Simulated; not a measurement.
Start of a relaxation of (Ru,Co) alloy cell Co7Ru (hexagonal close-packed start) (started ferromagnetic), prepared with a machine-learned potential:

```
CELL_PARAMETERS angstrom
      0.00187    -4.37077    -4.07142
     -0.00187     4.37077    -4.07142
      5.04484    -0.00216     4.07142
ATOMIC_POSITIONS crystal
  Ru 0.59072 0.41893 0.25966
  Ru 0.20232 0.54354 0.99586
  Co 0.70690 0.03601 0.99291
  Co 0.33139 0.15937 0.74075
  Co 0.45843 0.79800 0.50643
  Co 0.96271 0.28785 0.50056
  Co 0.08165 0.92169 0.25334
  Co 0.83137 0.67192 0.75329
  Co 0.54450 0.20501 0.50450
  Co 0.15915 0.32960 0.25169
  Co 0.67209 0.84254 0.25169
  Co 0.28997 0.96096 0.99646
  Co 0.41930 0.58144 0.74594
  Co 0.91450 0.07664 0.74594
  Co 0.04949 0.71000 0.50451
  Co 0.78551 0.45650 0.99646
```
Starting moments (μB, in the order of the record's atoms Ru Ru Co Co Co Co Co Co Co Co Co Co Co Co Co Co): 0.0 0.0 1.7 1.7 1.7 1.7 1.7 1.7 1.7 1.7 1.7 1.7 1.7 1.7 1.7 1.7.

The numbers are results of PBE (plane waves to 420 eV, PAW), not measurements. Spin–orbit coupling is left out. Its k-point mesh 6×6×6, Fermi–Dirac width 0.05 eV.

Held fixed: nothing of the cell; free forces relaxed under 0.03 eV/Å.

Problem. What does it relax into, and how much energy is released?

Solution. The energy falls by 0.036 eV, and the end has space group Cm, which the start had and the run cannot lower.

```
CELL_PARAMETERS angstrom
      0.00424    -4.37816    -4.07063
     -0.00424     4.37816    -4.07063
      5.05718    -0.00489     4.07063
ATOMIC_POSITIONS crystal
  Ru 0.58540 0.41654 0.25193
  Ru 0.20821 0.54255 0.00076
  Co 0.70911 0.03831 0.99742
  Co 0.33124 0.15986 0.74110
  Co 0.45971 0.79853 0.50824
  Co 0.96145 0.29041 0.50186
  Co 0.08181 0.91975 0.25156
  Co 0.83165 0.66898 0.75063
  Co 0.54231 0.20557 0.50203
  Co 0.16147 0.33113 0.25332
  Co 0.67220 0.84185 0.25332
  Co 0.28708 0.95756 0.99541
  Co 0.41979 0.58322 0.74749
  Co 0.91427 0.07770 0.74749
  Co 0.04646 0.70972 0.50203
  Co 0.78785 0.45833 0.99541
```
Starting moments (μB, in the order of the record's atoms Ru Ru Co Co Co Co Co Co Co Co Co Co Co Co Co Co): 0.0 0.0 1.7 1.7 1.7 1.7 1.7 1.7 1.7 1.7 1.7 1.7 1.7 1.7 1.7 1.7.
